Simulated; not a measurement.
Consider AgI in the rock salt structure (space group Fm-3m, No. 225; a = 6.158 Å; a model cell, its experimental status unchecked).

(Cell as relaxed with PBE.)

Levels (PAW): PBE (420 eV, no spin-orbit coupling); PBEsol (420 eV, no SOC).

Each level relaxes its own structure.

| base | PBE | PBEsol |
|---|---|---|
| volume per atom | 29.19 Å³ | 26.80 Å³ |
| lattice parameter a | 6.158 Å | 5.985 Å |
| band gap | 0.72 eV | 0.38 eV |

One thing is altered: cell and atoms relaxed at a pressure of 4.5 GPa.

| quantity | PBE | PBEsol |
|---|---|---|
| volume per atom | 26.44 Å³ | ? |
| smallest direct gap | 2.67 eV | ? |
| valley order (the lowest conduction-band minima on the path, energy above the VBM, named in the base's zone) | X along ⟨100⟩ 0.45 eV; Γ 1.11 eV | ? |

Task: What does PBEsol give?

Result: 
- volume per atom, PBEsol: 24.79 Å³
- smallest direct gap, PBEsol: 2.79 eV
- valley order (the lowest conduction-band minima on the path, energy above the VBM, named in the base's zone), PBEsol: X along ⟨100⟩ 0.15 eV; Γ 1.07 eV

PBE's volume per atom lies 1.65 Å³ above PBEsol's (6.6 %); PBE's smallest direct gap lies 0.115 eV below PBEsol's; both order the valleys alike. Neither level is exact; PBEsol is the comparison here, not a measurement.

Spin-orbit coupling, missing from the scalar runs, can matter with I. Load acts through the strain it causes; cell and atoms are relaxed under it. Stability against distortions was not tested. This is not the structure that AgI has at room temperature and ambient pressure. A zero or small gap of AgI under pressure 4.5 GPa can be the functional's error rather than a property of the material.
